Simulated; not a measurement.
The parent structure is SiC in the wurtzite structure (space group P6_3mc, No. 186; a = 3.076 Å, c = 5.048 Å).

Now apply this change: Pt replaces 50.0 % of the Si, ordered in a cell of 4 atoms (starting symmetry P3m1) and fully relaxed.

The other end (x = 1) is PtC in the wurtzite structure (space group P6_3mc, No. 186; a hypothetical phase, not in the database extracts checked): 12.72 Å³/atom, gap zero; this end may not be an ambient phase.

Levels (PAW): PBEsol (420 eV, spin-orbit coupling left out); PBEsol+SOC (420 eV, noncollinear with spin-orbit coupling).

The geometry is relaxed with PBEsol.

```
Property          Result
---------------  -------
PBEsol pressure  0.0 GPa
```

### Question
Predict the pressure from PBEsol+SOC.

### Answer
The pressure goes from zero to -0.2 GPa.

Single points use the geometry relaxed with PBEsol. The spin-orbit shifts are approximate. These are small ordered cells, not random alloys; other orderings at the same x differ. Stability against distortions was not tested. The runs without spin-orbit coupling are not spin-polarised.
